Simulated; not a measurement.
Consider the formation energy of V_Pd in Pd (fcc, Fm-3m). Reaction: 31 Pd (fcc) → cell A.

Cell A: a supercell of 32 sites of Pd (fcc, Fm-3m) with one empty Pd site amid 12 Pd; spin state with PBE: run without spin, k-point mesh 5×5×5.
```
Pd
1.0
    7.89132     0.00000     0.00000
    0.00000     7.89132     0.00000
    0.00000     0.00000     7.89132
Pd
31
Direct
  0.00000   0.24598   0.24598
  0.24598   0.00000   0.24598
  0.24598   0.24598   0.00000
  0.00000   0.00000   0.50000
  0.00000   0.24598   0.75402
  0.24598   0.00000   0.75402
  0.24877   0.24877   0.50000
  0.00000   0.50000   0.00000
  0.00000   0.75402   0.24598
  0.24877   0.50000   0.24877
  0.24598   0.75402   0.00000
  0.00000   0.50000   0.50000
  0.00000   0.75402   0.75402
  0.24877   0.50000   0.75123
  0.24877   0.75123   0.50000
  0.50000   0.00000   0.00000
  0.50000   0.24877   0.24877
  0.75402   0.00000   0.24598
  0.75402   0.24598   0.00000
  0.50000   0.00000   0.50000
  0.50000   0.24877   0.75123
  0.75402   0.00000   0.75402
  0.75123   0.24877   0.50000
  0.50000   0.50000   0.00000
  0.50000   0.75123   0.24877
  0.75123   0.50000   0.24877
  0.75402   0.75402   0.00000
  0.50000   0.50000   0.50000
  0.50000   0.75123   0.75123
  0.75123   0.50000   0.75123
  0.75123   0.75123   0.50000
```

Reference: Pd (fcc, Fm-3m), 32 atoms in the cell, a perfect crystal on lattice vectors that match the other cells', k-point mesh 5×5×5 on the run's own vectors.

Plane-wave PAW calculations with the program, its default PAW set, cutoff 420 eV, 500 eV for r2SCAN. The structures are at rest with PBE, within the held lattices; other levels are single points on them. Neutral cells; Fermi-Dirac smearing of at most 0.10 eV in the solids, energies taken to zero width. The lattices are those relaxed with PBE, so at other levels the solids can be strained, which adds to the spread. Larger cells are relaxed from a start prepared with the learned potential CHGNet, on a coarser mesh till forces fall under 0.03 eV/Å, which some starts already meet. A dispersion term (D3(BJ), or D4 for r2SCAN) was computed beside these levels and is taken off wherever the name lacks it. Static lattices, no vibrational contributions. No structure search was made; lower ones may exist. No correction for cell size. Mesh and cell size may move defect energies by 0.1 eV or more. Cell A has symmetry Pm-3m and got no random move, so less symmetric positions, which may lie lower, weren't tried.

Question: What is the computed value (PBE)?

Answer: 1.25 eV, for 31 Pd (fcc) → cell A.

Question: How does the value move with the functional?

Answer: 
| Functional | value (eV) | less PBE |
|---|---|---|
| PBE+D3(BJ) | 1.89 | 0.64 |
| r2SCAN+D4 | 1.56 | 0.31 |

The levels span 0.64 eV, from PBE (1.25) to PBE+D3(BJ) (1.89).
